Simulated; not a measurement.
The slab is beta-cristobalite SiO2(111) with single silanols, 2x2 cell, lowest Si atoms H-capped and held; cell 10.3 x 10.3 Å at 60°; in-plane lattice constant set by hand; about 7 Å thick over the host's atoms, 24 atoms held. These are PBE-D3(BJ) (plane waves to 420 eV, PAW) values and carry that method's errors. k mesh 1 x 1 x 1. The slab states were run without spin polarisation. Slab thickness, cell and mesh are as stated and are not converged limits. Energies are static: no zero-point or thermal part. Each state was relaxed from one prepared geometry.

One HF a cell is brought to the surface left by an earlier step (HF replaces an OH group, which becomes water), after H2O has left. Relaxed result near the molecule:

```
atom    x (Å)  y (Å)   z (Å)
------  -----  -----  ------
Si(5)   4.775  6.056   6.606
Si(12)  7.378  4.575   7.576
O(27)   3.307  5.613   7.112
O(29)   5.880  5.266   7.570
O(36)   7.422  3.203   6.717
O(41)   8.454  5.665   7.081
O(52)   2.430  4.109   9.182
H(53)   3.214  4.488   9.631
F(a0)   7.634  4.218   9.108
F(c0)   4.825  5.109  10.057
H(c1)   5.282  5.217   9.225
```

### Question
What is the adsorption energy against the free HF and the slab before, and how much of it is dispersion?

### Answer
-0.42 eV (negative: bound); the D3 term gives -0.11 eV of it. Its closest contacts to the rest of the cell: H(c1)...O(29) 1.76 Å, F(c0)...H(53) 1.78 Å, H(c1)...H(53) 2.23 Å.

The cristobalite slab is an idealised model of a hydroxylated silica surface, not a relaxed bulk phase.
